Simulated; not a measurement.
Cell of GaN-ML on MoSe2 (MoSe2 trigonal-prismatic (1H); the planes next to the gap being Se below and Ga/N above; facing N atop Se, held by symmetry; GaN-ML a predicted or substrate-bound sheet, here free; layers strained to one cell), with its geometry taken from a PBE+D3(BJ) run:

```
CELL_PARAMETERS angstrom
      3.28228     0.00000     0.00000
     -1.64114     2.84254     0.00000
      0.00000     0.00000    24.69000
ATOMIC_POSITIONS crystal
  Se 0.66667 0.33333 0.36038
  Mo 0.33333 0.66667 0.42821
  Se 0.66667 0.33333 0.49605
  Ga 0.33333 0.66667 0.64109
  N  0.66667 0.33333 0.64171
```

Level of theory: r2SCAN (plane waves to 500 eV, PAW). Spin–orbit coupling is left out; the runs are not spin-polarised. Its k-point mesh 12×12×1, Fermi–Dirac width 0.01 eV. A dipole correction is on.

**Question.** Give the plane-averaged electrostatic potential energy of an electron along the normal (the smooth PAW potential), about its mean over the cell, from 5 Å under the lowest atom to 5 Å over the highest.

**Answer.** 
| z (Å) | V (eV) |
|---|---|
| 3.986 | 3.57 |
| 4.115 | 3.57 |
| 4.244 | 3.57 |
| 4.372 | 3.57 |
| 4.501 | 3.57 |
| 4.758 | 3.57 |
| 4.887 | 3.57 |
| 5.015 | 3.57 |
| 5.144 | 3.57 |
| 5.272 | 3.57 |
| 5.401 | 3.57 |
| 5.530 | 3.57 |
| 5.658 | 3.57 |
| 5.787 | 3.57 |
| 5.915 | 3.57 |
| 6.173 | 3.56 |
| 6.301 | 3.55 |
| 6.430 | 3.54 |
| 6.558 | 3.53 |
| 6.687 | 3.51 |
| 6.815 | 3.48 |
| 6.944 | 3.43 |
| 7.073 | 3.36 |
| 7.201 | 3.26 |
| 7.330 | 3.10 |
| 7.587 | 2.53 |
| 7.716 | 2.02 |
| 7.844 | 1.25 |
| 7.973 | -0.01 |
| 8.101 | -1.74 |
| 8.230 | -3.42 |
| 8.359 | -4.65 |
| 8.487 | -5.41 |
| 8.616 | -5.89 |
| 8.744 | -6.19 |
| 9.002 | -6.53 |
| 9.130 | -6.66 |
| 9.259 | -6.80 |
| 9.387 | -6.93 |
| 9.516 | -7.01 |
| 9.645 | -7.15 |
| 9.773 | -7.76 |
| 9.902 | -9.31 |
| 10.030 | -11.70 |
| 10.159 | -14.32 |
| 10.416 | -18.23 |
| 10.545 | -18.95 |
| 10.673 | -18.66 |
| 10.802 | -17.41 |
| 10.930 | -15.37 |
| 11.059 | -12.85 |
| 11.188 | -10.28 |
| 11.316 | -8.31 |
| 11.445 | -7.34 |
| 11.573 | -7.07 |
| 11.831 | -6.88 |
| 11.959 | -6.74 |
| 12.088 | -6.60 |
| 12.216 | -6.47 |
| 12.345 | -6.29 |
| 12.474 | -6.04 |
| 12.602 | -5.66 |
| 12.731 | -5.05 |
| 12.859 | -4.06 |
| 12.988 | -2.57 |
| 13.245 | 0.67 |
| 13.374 | 1.60 |
| 13.502 | 2.18 |
| 13.631 | 2.55 |
| 13.760 | 2.77 |
| 13.888 | 2.89 |
| 14.017 | 2.92 |
| 14.145 | 2.88 |
| 14.274 | 2.76 |
| 14.402 | 2.54 |
| 14.660 | 1.72 |
| 14.788 | 0.99 |
| 14.917 | -0.15 |
| 15.045 | -1.78 |
| 15.174 | -3.91 |
| 15.303 | -6.52 |
| 15.431 | -9.26 |
| 15.560 | -11.73 |
| 15.688 | -13.52 |
| 15.817 | -14.30 |
| 16.074 | -12.47 |
| 16.203 | -10.16 |
| 16.331 | -7.39 |
| 16.460 | -4.60 |
| 16.589 | -2.20 |
| 16.717 | -0.40 |
| 16.846 | 0.87 |
| 16.974 | 1.69 |
| 17.103 | 2.24 |
| 17.232 | 2.62 |
| 17.489 | 3.06 |
| 17.617 | 3.18 |
| 17.746 | 3.27 |
| 17.875 | 3.33 |
| 18.003 | 3.37 |
| 18.132 | 3.39 |
| 18.260 | 3.41 |
| 18.389 | 3.43 |
| 18.518 | 3.43 |
| 18.646 | 3.44 |
| 18.903 | 3.45 |
| 19.032 | 3.45 |
| 19.160 | 3.45 |
| 19.289 | 3.45 |
| 19.418 | 3.45 |
| 19.546 | 3.45 |
| 19.675 | 3.45 |
| 19.803 | 3.45 |
| 19.932 | 3.45 |
| 20.061 | 3.45 |
| 20.318 | 3.45 |
| 20.446 | 3.45 |
| 20.575 | 3.45 |
| 20.704 | 3.45 |
| 20.832 | 3.45 |
